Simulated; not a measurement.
# SnO2 under a change: uniaxial stress, 1 GPa compression along z

The reference is SnO2 in the rutile structure (space group P4_2/mnm, No. 136; a = 4.828 Å, c = 3.238 Å). Axes: x, y, z lie along a, b, c of the conventional cell.

Modification: uniaxial stress, 1 GPa compression along z; all other stress components relax to zero.

The values are results of PBE, PAW, 420 eV (no spin-orbit coupling), earlier PAW set, not measurements. k-mesh 7×7×10 (Γ-centred); smearing 0.05 eV (Fermi–Dirac).

```csv
quantity,base,changed,shift
volume per atom,12.58 Å³,12.57 Å³,-0.01 Å³
shortest interatomic distance,3.948 bohr,3.942 bohr,-0.0055 bohr
energy relative to the base (free energy F),0 meV/atom,+0.1 meV/atom,+0.1 meV/atom
band gap,0.68 eV,0.71 eV,+0.03 eV
gap character,direct at Γ,direct at Γ,–
width of the top valence band,1.18 eV,1.18 eV,0.00 eV
electron mass (principal values),"0.16, 0.17, 0.17 mₑ (at Γ)","0.16, 0.17, 0.17 mₑ (at Γ)",–
"valence-band top at Γ (three highest levels, from the VBM)","0.00, -0.73, -0.73 eV","0.00, -0.74, -0.74 eV",–
"strain response (xx, yy, zz)",–,"(+0.13, +0.13, −0.35) %",–
```

Cost of the whole job for the changed cell (relaxation, final SCF and bands): about 70 core-seconds (a rough figure).

Masses are band curvatures over ±0.01 Å⁻¹ around the edge. Stability under load was not tested beyond the relaxation.
